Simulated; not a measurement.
Base system: Ge in the diamond structure (space group Fd-3m, No. 227; a = 5.7622 Å). Axes: x, y, z lie along the cube axes.

The values are results of PBE (PAW, no spin-orbit coupling), earlier PAW set, not measurements.

Strains are applied to the cell and any free atomic positions relax; under biaxial strain the out-of-plane vector relaxes too.

One change was made to it. Results:

| quantity | base | after |
|---|---|---|
| shortest interatomic distance | 2.495 Å | 2.498 Å |
| pressure (mean of the normal stresses, compression positive) | 0.0 GPa | -0.2 GPa |
| energy relative to the base (free energy F) | 0 meV/atom | +0.1 meV/atom |

Problem. Which of these changes matches the shifts?
(A) uniaxial strain ε_xx = +0.30 %
(B) biaxial strain +1.70 %, plane normal [001], relaxed out of plane
(C) isotropic strain −0.37 %

Solution. A, uniaxial strain ε_xx = +0.30 %. For comparison, the pressure in the other runs: biaxial strain +1.70 %, plane normal [001], relaxed out of plane gives -1.2 GPa; isotropic strain −0.37 % gives 0.7 GPa.

No phonon test of stability was made.
